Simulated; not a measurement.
Consider InAs in the zinc blende structure (space group F-43m, No. 216).

```xyz
2
Lattice="0.0000 3.0548 3.0548 3.0548 0.0000 3.0548 3.0548 3.0548 0.0000" Properties=species:S:1:pos:R:3 pbc="T T T"
In     0.0000     0.0000     0.0000
As     1.5274     1.5274     1.5274
```

Cartesian axes are those of the cell as printed.

Calculations: r2SCAN, no spin-orbit coupling.

Strains are applied to the cell and any free atomic positions relax; under biaxial strain the out-of-plane vector relaxes too.

One change was made to it. Results:

```csv
quantity,base,after
energy relative to the base (free energy F),0 meV/atom,+8.9 meV/atom
"valley order (the lowest conduction-band minima on the path, energy above the VBM, named in the base's zone)",Γ 0.08 eV; L along ⟨111⟩ 1.25 eV,Γ 0.05 eV; L along [111] 0.82 eV; L along [1-1-1] 1.17 eV
shortest interatomic distance,2.646 Å,2.650 Å
"pressure (mean of the normal stresses, compression positive)",0.00 GPa,-1.56 GPa
```

Task: Which of these changes matches the shifts?
A. biaxial strain +0.83 %, plane normal [111], relaxed out of plane
B. biaxial strain +2.08 %, plane normal [111], relaxed out of plane
C. biaxial strain +2.50 %, plane normal [111], relaxed out of plane

Result: B, biaxial strain +2.08 %, plane normal [111], relaxed out of plane. For comparison, the valley order in the other runs: biaxial strain +0.83 %, plane normal [111], relaxed out of plane gives Γ 0.04 eV; L along [111] 1.08 eV; L along [1-1-1] 1.22 eV; biaxial strain +2.50 %, plane normal [111], relaxed out of plane gives Γ 0.06 eV; L along [111] 0.74 eV; L along [1-1-1] 1.15 eV.

At +2.08 % and +2.50 % the highest valence level found lies at a path point close to Γ, so the Γ values there depend on the spacing of the path and aren't converged gaps: the bands can come closer between its points. The separation at Γ itself is 0.21 and 0.24 eV. This points to swapped s- and p-like band edges at Γ, which this level favours because it makes the gap of InAs too small. No phonon test of stability was made. All final runs are without spin polarisation.
